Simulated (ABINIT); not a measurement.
## Input and output of a self-consistent single point for SiOs (P2_13, 8 atoms in the cell) (ABINIT)

Computed with LDA (PW92), PAW (JTH v2.0 LDA PAW) (plane waves; ABINIT 10.0.3).

Input:

```
# SiOs, JTH v2.0 LDA PAW
pp_dirpath "./"
pseudos "Si.LDA_PW-JTH.xml, Os.LDA_PW-JTH.xml"
acell 9.0064158127 9.0064158127 9.0064158127
rprim
         1.0000000000    0.0000000000    0.0000000000
         0.0000000000    1.0000000000    0.0000000000
         0.0000000000    0.0000000000    1.0000000000
natom 8
ntypat 2
znucl 14 76
typat 1 1 1 1 2 2 2 2
xred
         0.1647600000    0.3352400000    0.6647600000
         0.3352400000    0.6647600000    0.1647600000
         0.6647600000    0.1647600000    0.3352400000
         0.8352400000    0.8352400000    0.8352400000
         0.8771700000    0.6228300000    0.3771700000
         0.6228300000    0.3771700000    0.8771700000
         0.3771700000    0.8771700000    0.6228300000
         0.1228300000    0.1228300000    0.1228300000
ecut 20
pawecutdg 40
pawxcdev 0
ixc 7
occopt 1
nband 26
kptopt 1
ngkpt 6 6 6
nshiftk 1
shiftk 0 0 0
nstep 60
tolvrs 1.0e-12
diemac 6
prtwf 0
prtden 0
prtvol 1
```

Output (repeated stretches shortened):

```
 Symmetries : space group P2_1 3 (#198); Bravais cP (primitive cubic)

 -outvars: echo values of preprocessed input variables --------
            acell      9.0064158127E+00  9.0064158127E+00  9.0064158127E+00 Bohr
           diemac      6.00000000E+00
             ecut      2.00000000E+01 Hartree
              ixc           7
         kptrlatt        6    0    0      0    6    0      0    0    6
          kptrlen      5.40384949E+01
            natom           8
            nband          26
            ngfft          40      40      40
          ngfftdg          54      54      54
             nkpt          24
            nstep          60
             nsym          12
           ntypat           2
        pawecutdg      4.00000000E+01 Hartree
         pawxcdev           0
          spgroup         198
           tolvrs      1.00000000E-12
            typat      1  1  1  1  2  2  2  2
           useylm           1
             xred      1.6476000000E-01  3.3524000000E-01  6.6476000000E-01
                       3.3524000000E-01  6.6476000000E-01  1.6476000000E-01
                       6.6476000000E-01  1.6476000000E-01  3.3524000000E-01
                       8.3524000000E-01  8.3524000000E-01  8.3524000000E-01
                       8.7717000000E-01  6.2283000000E-01  3.7717000000E-01
                       6.2283000000E-01  3.7717000000E-01  8.7717000000E-01
                       3.7717000000E-01  8.7717000000E-01  6.2283000000E-01
                       1.2283000000E-01  1.2283000000E-01  1.2283000000E-01
            znucl       14.00000   76.00000

== DATASET  1 ==================================================================

 Exchange-correlation functional for the present dataset will be:
  LDA: Perdew-Wang 92 LSD fit to Ceperley-Alder data - ixc=7
 Citation for XC functional:
  J.P.Perdew and Y.Wang, PRB 45, 13244 (1992)

 Real(R)+Recip(G) space primitive vectors, cartesian coordinates (Bohr,Bohr^-1):
 R(1)=  9.0064158  0.0000000  0.0000000  G(1)=  0.1110320  0.0000000  0.0000000
 R(2)=  0.0000000  9.0064158  0.0000000  G(2)=  0.0000000  0.1110320  0.0000000
 R(3)=  0.0000000  0.0000000  9.0064158  G(3)=  0.0000000  0.0000000  0.1110320
 Unit cell volume ucvol=  7.3056015E+02 bohr^3
 Angles (23,13,12)=  9.00000000E+01  9.00000000E+01  9.00000000E+01 degrees

 Coarse grid specifications (used for wave-functions):

 getcut: wavevector=  0.0000  0.0000  0.0000  ngfft=  40  40  40
         ecut(hartree)=     20.000   => boxcut(ratio)=   2.20611

 Fine grid specifications (used for densities):

 getcut: wavevector=  0.0000  0.0000  0.0000  ngfft=  54  54  54
         ecut(hartree)=     40.000   => boxcut(ratio)=   2.10594

   6.79892670E+03                                ecore*ucvol(ha*bohr**3)

_setup2: Arith. and geom. avg. npw (full set) are    3121.653    3121.638

--- !BeginCycle
solver: {iscf: 17, nstep: 60, nline: 4, wfoptalg: 10, }
tolerances: {tolvrs: 1.00E-12, }
...

     iter   Etot(hartree)      deltaE(h)  residm     nres2
 ETOT  1  -79.714568925056    -7.971E+01 8.002E-02 3.206E+01
 ETOT  2  -79.871046602761    -1.565E-01 1.437E-02 5.463E+00
 ETOT  3  -79.842506190673     2.854E-02 3.712E-03 1.113E+00
 ETOT  4  -79.840428149943     2.078E-03 3.581E-03 4.947E-02
 ETOT  5  -79.841065453536    -6.373E-04 1.456E-03 2.087E-02
 ETOT  6  -79.841370464293    -3.050E-04 8.316E-04 1.529E-02
   [... 20 lines left out ...]
 ETOT 27  -79.841535523568    -2.018E-12 1.114E-09 3.949E-10
 ETOT 28  -79.841535523568     5.684E-14 1.342E-09 1.285E-10
 ETOT 29  -79.841535523569    -2.842E-13 3.416E-10 2.896E-12
 ETOT 30  -79.841535523569    -2.558E-13 4.377E-10 1.955E-11
 ETOT 31  -79.841535523569     1.847E-13 1.091E-10 3.242E-13

 At SCF step   31       nres2   =  3.24E-13 < tolvrs=  1.00E-12 =>converged.

 Cartesian components of stress tensor (hartree/bohr^3)
  sigma(1 1)=  2.24539908E-04  sigma(3 2)=  0.00000000E+00
  sigma(2 2)=  2.24539908E-04  sigma(3 1)=  0.00000000E+00
  sigma(3 3)=  2.24539908E-04  sigma(2 1)=  0.00000000E+00

 ----iterations are completed or convergence reached----

 reduced coordinates (array xred) for    8 atoms
       0.164760000000      0.335240000000      0.664760000000
       0.335240000000      0.664760000000      0.164760000000
       0.664760000000      0.164760000000      0.335240000000
       0.835240000000      0.835240000000      0.835240000000
       0.877170000000      0.622830000000      0.377170000000
       0.622830000000      0.377170000000      0.877170000000
       0.377170000000      0.877170000000      0.622830000000
       0.122830000000      0.122830000000      0.122830000000
 cartesian forces (eV/Angstrom) at end:
    1      0.02169716363343    -0.02169716363343     0.02169716363343
    2     -0.02169716363343     0.02169716363343     0.02169716363343
    3      0.02169716363343     0.02169716363343    -0.02169716363343
    4     -0.02169716363343    -0.02169716363343    -0.02169716363343
    5      0.04291011220418    -0.04291011220418     0.04291011220418
    6     -0.04291011220418     0.04291011220418     0.04291011220418
    7      0.04291011220418     0.04291011220418    -0.04291011220418
    8     -0.04291011220418    -0.04291011220418    -0.04291011220418
 frms,max,avg= 3.4000328E-02 4.2910112E-02   0.000E+00  0.000E+00  0.000E+00 e/A
 length scales=  9.006415812700  9.006415812700  9.006415812700 bohr
              =  4.765989979165  4.765989979165  4.765989979165 angstroms
 Fermi (or HOMO) energy (hartree) =   0.36906   Average Vxc (hartree)=  -0.46804
 Eigenvalues (hartree) for nkpt=  24  k points:
 kpt#   1, nband= 26, wtk=  0.00463, kpt=  0.0000  0.0000  0.0000 (reduced coord)
  -0.12202    0.04586    0.04586    0.04586    0.14010    0.14010    0.14010    0.17616
   0.18601    0.18601    0.18601    0.20908    0.20908    0.20908    0.21823    0.21823
   0.26218    0.26218    0.26218    0.34626    0.34626    0.34626    0.36361    0.36361
   0.41958    0.41958
 prteigrs : prtvol=0 or 1, do not print more k-points.

--- !EnergyTerms
comment             : Components of total free energy in Hartree
kinetic             :  3.35318191576339E+01
hartree             :  5.06144925067286E+00
xc                  : -2.67772512458213E+01
Ewald energy        : -9.69159255764472E+01
psp_core            :  9.30645704808684E+00
local_psp           : -1.75546615577530E+01
spherical_terms     :  1.35065774776212E+01
total_energy        : -7.98415354460066E+01
total_energy_eV     : -2.17259866899308E+03
...

-Cartesian components of stress tensor (GPa)         [Pressure= -6.6062E+00 GPa]
- sigma(1 1)=  6.60619107E+00  sigma(3 2)=  0.00000000E+00
- sigma(2 2)=  6.60619107E+00  sigma(3 1)=  0.00000000E+00
- sigma(3 3)=  6.60619107E+00  sigma(2 1)=  0.00000000E+00

 Calculation completed.
```

The run converged in 31 iterations.

The starting cell comes from a database of computed structures (which also holds hypothetical and non-ambient phases and stackings), without a prior relaxation at this level. With a pressure of about -7 GPa the cell is away from its equilibrium volume at this level.

Cost on one core of a shared machine: roughly 6 min.
